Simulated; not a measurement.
```yaml
crystal:
  lattice:
    - [4.93993, 4.93993, 0.00000]
    - [-4.94374, 4.94374, 0.00000]
    - [0.00000, 0.00000, 6.62193]
  atoms:
    - { symbol: Zr, position: [0.00000, 0.00000, 0.99928] }
    - { symbol: Pb, position: [0.00000, 0.00000, 0.49954] }
    - { symbol: Zr, position: [0.50000, 0.50000, 0.99684] }
    - { symbol: Zr, position: [0.50000, 0.50000, 0.50364] }
    - { symbol: Pb, position: [0.50000, 0.00000, 0.24766] }
    - { symbol: Zr, position: [0.50000, 0.00000, 0.75448] }
    - { symbol: Zr, position: [0.00000, 0.50000, 0.24993] }
    - { symbol: Zr, position: [0.00000, 0.50000, 0.75016] }
    - { symbol: O, position: [0.30158, 0.00000, 0.99029] }
    - { symbol: O, position: [0.30840, 0.00000, 0.50917] }
    - { symbol: O, position: [0.80587, 0.50000, 0.99976] }
    - { symbol: O, position: [0.80693, 0.50000, 0.50014] }
    - { symbol: O, position: [0.50000, 0.31245, 0.25031] }
    - { symbol: O, position: [0.50000, 0.30719, 0.75057] }
    - { symbol: O, position: [0.00000, 0.80167, 0.24024] }
    - { symbol: O, position: [0.00000, 0.80100, 0.75875] }
    - { symbol: O, position: [0.50000, 0.68755, 0.25031] }
    - { symbol: O, position: [0.50000, 0.69281, 0.75057] }
    - { symbol: O, position: [0.00000, 0.19833, 0.24024] }
    - { symbol: O, position: [0.00000, 0.19900, 0.75875] }
    - { symbol: O, position: [0.69842, 0.00000, 0.99029] }
    - { symbol: O, position: [0.69160, 0.00000, 0.50917] }
    - { symbol: O, position: [0.19413, 0.50000, 0.99976] }
    - { symbol: O, position: [0.19307, 0.50000, 0.50014] }
```

These are PBE (plane waves to 420 eV, PAW) values and carry that method's errors. Spin–orbit coupling is left out; with elements this heavy it can move edges by tenths of an eV. Its k-point mesh 4×4×4, Fermi–Dirac width 0.01 eV.

**Question.** Give the composition and order of this alloy cell, and its volume, bond lengths and gap.

**Answer.** A 24-atom cell of (Pb,Zr)O2 started in the rutile structure, site fractions Pb 0.250, Zr 0.750, short-range order -0.33 among the nearest mixed sites of the first mixed sublattice (0 is random, a negative value favours unlike neighbours), space group Pmm2 at the end, an ordered arrangement that its symmetry holds.
| Quantity | Result |
|---|---|
| volume per atom | 13.48 Å³ |
| O–Zr bonds (within 1.22 times the sum of covalent radii) | 2.123 Å on average, from 2.088 to 2.148 (36) |
| O–Pb bonds (within 1.22 times the sum of covalent radii) | 2.190 Å on average, from 2.155 to 2.210 (12) |
| PBE gap over the mesh and listed points off it | 1.26 eV |
